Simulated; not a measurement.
Consider an ordered model of ZnInGaO4 (space group R3m, No. 160), with Ga and Zn in separate layers; in the real crystal they are mixed at random over these sites.

```
CELL_PARAMETERS angstrom
      1.65535     0.95571     8.58736
     -1.65535     0.95571     8.58736
      0.00000    -1.91143     8.58736
ATOMIC_POSITIONS crystal
  In 0.99693 0.99693 0.99693
  Ga 0.21290 0.21290 0.21290
  Zn 0.78126 0.78126 0.78126
  O  0.13651 0.13651 0.13651
  O  0.87897 0.87897 0.87897
  O  0.28863 0.28863 0.28863
  O  0.70480 0.70480 0.70480
```

Cartesian axes are those of the cell as printed.

Method: r2SCAN, PAW, 500 eV (spin-orbit coupling left out).

Strains are applied to the cell and any free atomic positions relax; under biaxial strain the out-of-plane vector relaxes too.

One change was made to it. Results:

The energy rises by 163 meV/atom; the pressure (mean of the normal stresses, compression positive) goes from zero to 37.21 GPa; the band gap goes up by 0.59 eV to 2.36 eV; the gap character is still direct at Γ.

### Question
Which of these changes matches the shifts?
A) tensor shear ε_xz = +1.54 %
B) isotropic strain −4.82 %
C) biaxial strain −0.54 %, plane normal [001], relaxed out of plane

### Answer
B, isotropic strain −4.82 %. For comparison, the band gap in the other runs: tensor shear ε_xz = +1.54 % gives 1.75 eV; biaxial strain −0.54 %, plane normal [001], relaxed out of plane gives 1.77 eV.

Stability against distortions was not tested. Labels are those of the standard path for the cell's own space group.
